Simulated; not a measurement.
# Defect reactions in AlN (wurtzite)

Each row is products less reactants, the perfect crystal making up the balance. The Al (fcc) or N2 (gas) named after a reaction supplies the atoms that its left side lacks. V_i is interstitial vanadium, and the lone [V_Al] of the second row is vanadium on an Al site; every other V_Al or V_N is a vacancy. In the Y and In rows the product holds just one atom more than the perfect crystal, the foreign one: host atoms that it pushes off their sites are listed as a vacancy plus an interstitial, and aren't separate defects. Values in eV.

Computed with an electronic-structure code (plane waves, PAW), its PAW set soft_1, cutoff 420 eV, 500 eV for r2SCAN. The structures are at rest with PBE, within the held lattices; other levels are single points on them. HSE06 runs on coarser k-point meshes, mended by the PBE difference between the two meshes. Some cells are metallic or hold partly filled levels, where a hybrid on a coarse mesh is less sure. Neutral cells; Fermi-Dirac smearing of at most 0.10 eV in the solids, energies taken to zero width. The lattices are those relaxed with PBE, so at other levels the solids can be strained, which adds to the spread. Larger cells are relaxed from a start prepared with the learned potential CHGNet, on a coarser mesh till forces fall under 0.03 eV/Å, which some starts already meet. A dispersion term (D3(BJ), or D4 for r2SCAN) was computed beside these levels and is taken off wherever the name lacks it. Space groups of crystals are read within 0.01 Å. Nuclei at rest; no vibrational terms. No structure search was made; lower ones may exist. The runs are scalar-relativistic, without spin-orbit coupling. The d electrons get no Hubbard U. No search over spin orders was made beyond those shown. No correction for cell size. For some rows a cell is symmetric and got no random move, so less symmetric positions weren't tried.

| system | PBE | r2SCAN | HSE06 | PBEsol | RPBE |
|---|---|---|---|---|---|
| [Y_Al] → [Al_i + N_i + V_Al + V_N + Y_i; V_Al amid 4 N; V_N amid 4 Al; Al_i amid 4 N; N_i amid 4 Al and 1 Y; 0.9 Å apart]; Al (fcc); parallel moments | 9.61 | 9.88 | 9.76 | 9.00 | 9.97 |
| [V_Al] → [V_i]; Al (fcc); parallel moments; Al35VN36: parallel moments | 5.76 | 6.11 | 6.10 | 5.13 | 6.18 |
| [V_N + V_i; V_N amid 4 Al; V_i amid 4 N and 5 Al; 1.4 Å apart] → [V_i]; N2 (gas); parallel moments; Al36VN35: parallel moments | -2.30 | -2.83 | -2.66 | -2.73 | … |
| [In_Al] → [2 Al_i + In_i + 2 N_i + 2 V_Al + 2 V_N; V_Al amid 4 N; V_N amid 4 Al; Al_i amid 4 N; N_i amid 4 Al and 1 In; 0.8 Å apart]; Al (fcc); parallel moments | 8.62 | 8.81 | 8.79 | 8.04 | 9.01 |

**Question.** Some entries are withheld; supply them.

**Answer.** 
- [V_N + V_i; V_N amid 4 Al; V_i amid 4 N and 5 Al; 1.4 Å apart] → [V_i]; N2 (gas); parallel moments; Al36VN35: parallel moments, RPBE: -1.86

The program is an electronic-structure code.
